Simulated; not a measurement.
NiAs-type CoSb, enthalpy of formation

Reference value: -0.217 ± 0.04 eV/atom (measured, 298 K, copied from a table, unchecked, no zero-point or thermal correction; as tabulated in Wang et al. (2021), doi:10.1038/s41598-021-94550-5).

| level (code) | value (eV/atom) | difference (eV/atom) |
|---|---|---|
| LDA | -0.247 | -0.030 |
| PBE | -0.136 | +0.081 |
| PBEsol | -0.206 | +0.011 |
| r²SCAN | -0.034 | +0.183 |
| HSE06 | 0.059 | +0.276 |
| PBE0 | 0.062 | +0.279 |

Once the reference is moved by up to 0.100 eV/atom (a margin picked here for doubts on the reference and the settings, and for temperature and zero-point motion) and values within 0.010 eV/atom count as equal, the nearest can be PBEsol (+0.011 eV/atom), LDA (-0.030 eV/atom) or PBE (+0.081 eV/atom). The two hybrids aren't ranked, since their values are uncertain (see below). Within the reference's own bar: LDA, PBEsol.

The measured value isn't corrected to a static lattice, so vibrations enter the comparison.  Density-functional levels without +SOC have no spin–orbit coupling, which shifts binding energies of heavy elements. PBE: an element that serves as reference has a cell well above its measured volume. HSE06: the hcp Co reference relaxed to a swollen cell (11.98 Å³/atom, against 10.86 Å³/atom in PBE) with a site moment of 2.22 μB (PBE: 1.69 μB) on a coarser k mesh. It may be in another magnetic state than at the semilocal levels, so the HSE06 value is uncertain. The PBE0 value is uncertain too: CoSb was run on a 9×9×6 k mesh with both hybrids, against 18×18×12 at the semilocal levels, which is coarse for a hybrid on a metal. CoSb itself was run without spin polarisation at every level, so a magnetic state can have been missed. Each level is taken at its own relaxed cell. Cutoffs and k meshes differ between the levels. The program's density-functional and Hartree–Fock values are scalar-relativistic unless marked +SOC, with PAW data made under PBE.

Differences are worked out from the printed values.

The program is an electronic-structure code.
